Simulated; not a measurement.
**Au: transverse stress against strain**

Au (fcc, Fm-3m, 17.970 Å³/atom at rest, cube axes along x, y and z) under a strain ε along a cube axis (axis z), the other axes held. PBE in a plane-wave DFT program (PAW, default set), 420 eV, 27×27×27 Γ-centred mesh, Fermi-Dirac smearing 0.10 eV; ions are relaxed within the symmetry of each cell. Stress is positive for a compressed cell.

Here s stands for strain and y for stress xx.

| strain (%) | stress xx (GPa) |
|---|---|
| -1.50 | 2.13 |
| -1.00 | 1.39 |
| -0.50 | 0.68 |
| 0.00 | 0.00 |
| 0.50 | -0.66 |
| 1.00 | -1.29 |
| 1.50 | -1.90 |
| 3.00 | ? |

Taking a straight line for y over the 7 complete rows: Means: s 0, y 0.050. About the means, the sum of products is -9.3950 and the sum of squares of s is 7.0000; the slope is their ratio. Least squares gives y = 0.050 - 1.3421·s. Residuals (row less fit): 0.067, -0.002, -0.041, -0.050, -0.039, 0.002, 0.063; standard error 0.053 (degrees of freedom: 5). The slope gives the elastic constant C12 = 134 ± 2 GPa.

What does the fit predict for y at s = 3.00, and how far is the calculated value from it?

y = 0.050 - 1.3421 × 3.0 = -3.976 GPa. The calculation gives -3.58 GPa, 0.396 GPa above the prediction (6.9 % of the range of y in the table). The row lies outside the fitted rows, so this is an extrapolation. From the scatter of the fitted rows alone, a prediction at this place has a standard error of 0.083 GPa, so the miss is 4.8 times that.

One order more, fitted to all 13 runs of the series, follows each within 0.01, so the miss is the next term of a smooth law. In a metal these values are sensitive to mesh and smearing; energies are taken to zero smearing, stresses follow the free energy. Rows are the converged runs of the series near zero and its far end; series whose fitted rows scatter by over a few per cent of the range, as at a crossing or softening among them, aren't shown in this form. Most that stay on the fit to the last digits aren't either.
